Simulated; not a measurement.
## Pressure series in KNbO3

The parent structure is KNbO₃ in the cubic perovskite structure (space group Pm-3m, No. 221; a = 3.996 Å).

Cell and atoms are relaxed at each pressure.

Method: r2SCAN/PAW, without spin-orbit coupling.

```csv
case,density,band gap
base,4.68 g/cm³,1.95 eV
pressure −2 GPa,4.63 g/cm³,1.92 eV
pressure −1 GPa,4.66 g/cm³,1.94 eV
pressure 0.9 GPa,___,___
pressure 2.1 GPa,4.73 g/cm³,1.97 eV
pressure 4.5 GPa,4.79 g/cm³,2.00 eV
pressure 9 GPa,4.88 g/cm³,2.05 eV
pressure 15 GPa,5.00 g/cm³,2.10 eV
pressure 22.5 GPa,5.14 g/cm³,2.17 eV
pressure 30 GPa,5.27 g/cm³,2.22 eV
```

Q: Some entries are withheld; estimate them.

A: 
- pressure 0.9 GPa, density: 4.70 g/cm³
- pressure 0.9 GPa, band gap: 1.96 eV

Load acts through the strain it causes; cell and atoms are relaxed under it. Stability against distortions was not tested. Competing high-pressure phases were not computed. Many cubic perovskites are stable only at high temperature; tilts and polar distortions were not tested. This is not the structure that KNbO3 has at room temperature and ambient pressure.
